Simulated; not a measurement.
Step 6 of a relaxation of a melt-quenched model of amorphous Si$_{24}$O$_{47}$H. It is a model cell: composition and starting density were chosen by hand, and all elements were melted together.

```
CELL_PARAMETERS angstrom
     10.25996     0.00000     0.00000
      0.00000    10.25996     0.00000
      0.00000     0.00000    10.25996
ATOMIC_POSITIONS crystal
  Si 0.41887 0.31288 0.11732
  Si 0.66526 0.94211 0.12796
  Si 0.96799 0.60855 0.47665
  Si 0.30208 0.24150 0.37419
  Si 0.15527 0.50435 0.29658
  Si 0.95479 0.37232 0.11214
  Si 0.24935 0.97962 0.48536
  Si 0.28824 0.51916 0.69611
  Si 0.85448 0.98879 0.71682
  Si 0.23967 0.27357 0.87327
  Si 0.59606 0.87683 0.83330
  Si 0.82951 0.54484 0.69322
  Si 0.97493 0.90835 0.43930
  Si 0.73795 0.45345 0.94470
  Si 0.74992 0.27195 0.72489
  Si 0.51170 0.34032 0.56098
  Si 0.40430 0.60660 0.18611
  Si 0.74108 0.75777 0.32978
  Si 0.71514 0.51192 0.45380
  Si 0.91826 0.08002 0.18260
  Si 0.48876 0.61700 0.91144
  Si 0.49428 0.85584 0.33904
  Si 0.31797 0.01100 0.78660
  Si 0.07311 0.03423 0.92777
  O  0.10247 0.19002 0.90297
  O  0.21245 0.38528 0.76645
  O  0.94504 0.23495 0.19746
  O  0.20999 0.11742 0.41495
  O  0.45609 0.45495 0.18625
  O  0.02001 0.01396 0.07799
  O  0.30229 0.33251 0.00896
  O  0.02637 0.47465 0.21137
  O  0.75068 0.81330 0.18271
  O  0.83036 0.14190 0.69606
  O  0.81539 0.55934 0.84978
  O  0.34334 0.16464 0.81560
  O  0.71650 0.91392 0.73648
  O  0.45660 0.93644 0.79044
  O  0.60454 0.25954 0.66373
  O  0.41677 0.23947 0.48390
  O  0.54255 0.23163 0.06458
  O  0.91585 0.93777 0.57965
  O  0.35964 0.57859 0.83487
  O  0.93459 0.00478 0.32379
  O  0.76474 0.06419 0.14589
  O  0.80905 0.44223 0.08576
  O  0.95604 0.62614 0.63421
  O  0.21039 0.95740 0.89476
  O  0.84039 0.38786 0.66449
  O  0.12889 0.87980 0.44668
  O  0.63719 0.93096 0.97547
  O  0.10953 0.60130 0.41647
  O  0.70723 0.58941 0.59633
  O  0.36090 0.21607 0.23025
  O  0.44990 0.70796 0.30149
  O  0.61726 0.39105 0.44770
  O  0.63856 0.84478 0.41526
  O  0.52889 0.94637 0.21116
  O  0.24778 0.59271 0.20528
  O  0.25469 0.99101 0.64190
  O  0.44666 0.68007 0.05259
  O  0.73892 0.30441 0.88155
  O  0.69110 0.60939 0.33042
  O  0.38614 0.92236 0.43053
  O  0.43193 0.45564 0.62808
  O  0.22009 0.37804 0.36735
  O  0.87395 0.48968 0.43075
  O  0.89741 0.75690 0.40307
  O  0.95827 0.97223 0.83486
  O  0.58580 0.49372 0.94639
  O  0.58222 0.72031 0.83518
  H  0.59366 0.25124 0.98673
```

The numbers are results of PBE, scalar-relativistic without spin-orbit coupling (plane waves to 420 eV, PAW), not measurements. Sampling: the zone centre alone; Fermi-Dirac width 0.02 eV; collinear spin, started from a total moment of 1 μB (at the end a net moment of 1.0 μB).

### Question
Give the forces on the atoms.

### Answer

| atom | Fx | Fy | Fz |
|---|---|---|---|
| Si1 | -0.18 | 0.05 | -0.10 |
| Si2 | 0.13 | 0.02 | -0.01 |
| Si3 | -0.07 | -0.03 | 0.10 |
| Si4 | 0.02 | 0.02 | -0.05 |
| Si5 | 0.04 | 0.09 | 0.14 |
| Si6 | -0.04 | 0.06 | 0.07 |
| Si7 | -0.01 | -0.04 | 0.01 |
| Si8 | -0.09 | 0.14 | -0.11 |
| Si9 | -0.02 | 0.00 | -0.02 |
| Si10 | -0.02 | 0.17 | -0.13 |
| Si11 | 0.01 | -0.11 | 0.02 |
| Si12 | 0.02 | -0.03 | 0.02 |
| Si13 | 0.00 | -0.02 | 0.00 |
| Si14 | 0.05 | 0.01 | -0.06 |
| Si15 | -0.02 | -0.05 | -0.05 |
| Si16 | 0.00 | 0.07 | 0.06 |
| Si17 | -0.01 | 0.05 | -0.03 |
| Si18 | -0.02 | -0.05 | 0.02 |
| Si19 | -0.05 | 0.00 | 0.01 |
| Si20 | 0.07 | -0.07 | -0.06 |
| Si21 | -0.18 | -0.08 | -0.09 |
| Si22 | -0.01 | 0.01 | 0.00 |
| Si23 | 0.00 | -0.05 | 0.05 |
| Si24 | 0.02 | -0.02 | -0.01 |
| O25 | 0.01 | -0.04 | 0.04 |
| O26 | 0.02 | -0.25 | 0.15 |
| O27 | -0.05 | 0.03 | 0.01 |
| O28 | 0.02 | -0.04 | 0.05 |
| O29 | 0.05 | 0.01 | 0.04 |
| O30 | -0.04 | 0.08 | 0.02 |
| O31 | 0.00 | 0.00 | 0.04 |
| O32 | 0.08 | -0.12 | -0.12 |
| O33 | 0.00 | 0.02 | 0.01 |
| O34 | -0.03 | 0.05 | 0.05 |
| O35 | -0.03 | 0.02 | 0.00 |
| O36 | 0.01 | 0.00 | -0.01 |
| O37 | 0.06 | -0.06 | 0.00 |
| O38 | 0.02 | 0.08 | -0.05 |
| O39 | 0.02 | 0.00 | 0.03 |
| O40 | -0.06 | 0.04 | -0.01 |
| O41 | 0.30 | -0.15 | -0.15 |
| O42 | 0.02 | 0.02 | -0.03 |
| O43 | 0.21 | 0.08 | 0.16 |
| O44 | -0.03 | 0.01 | 0.05 |
| O45 | -0.03 | -0.01 | -0.01 |
| O46 | 0.03 | -0.07 | 0.00 |
| O47 | -0.04 | -0.01 | -0.05 |
| O48 | -0.03 | 0.01 | -0.02 |
| O49 | -0.02 | 0.02 | 0.02 |
| O50 | -0.02 | 0.02 | -0.04 |
| O51 | -0.10 | 0.03 | 0.05 |
| O52 | 0.04 | 0.00 | -0.06 |
| O53 | 0.01 | -0.02 | -0.02 |
| O54 | 0.03 | 0.03 | 0.05 |
| O55 | 0.00 | -0.02 | 0.02 |
| O56 | 0.02 | 0.07 | 0.02 |
| O57 | 0.01 | -0.02 | -0.05 |
| O58 | 0.04 | -0.03 | 0.01 |
| O59 | -0.04 | -0.01 | -0.07 |
| O60 | -0.03 | 0.02 | -0.02 |
| O61 | -0.02 | -0.02 | 0.02 |
| O62 | -0.01 | 0.02 | 0.01 |
| O63 | 0.01 | 0.06 | -0.04 |
| O64 | 0.02 | 0.07 | -0.01 |
| O65 | 0.12 | -0.19 | -0.03 |
| O66 | -0.08 | -0.05 | -0.01 |
| O67 | 0.07 | 0.02 | 0.01 |
| O68 | -0.01 | 0.03 | 0.00 |
| O69 | -0.02 | 0.01 | 0.01 |
| O70 | 0.02 | 0.01 | 0.05 |
| O71 | 0.00 | 0.09 | -0.04 |
| H72 | -0.22 | 0.02 | 0.17 |
(forces in eV/Å)
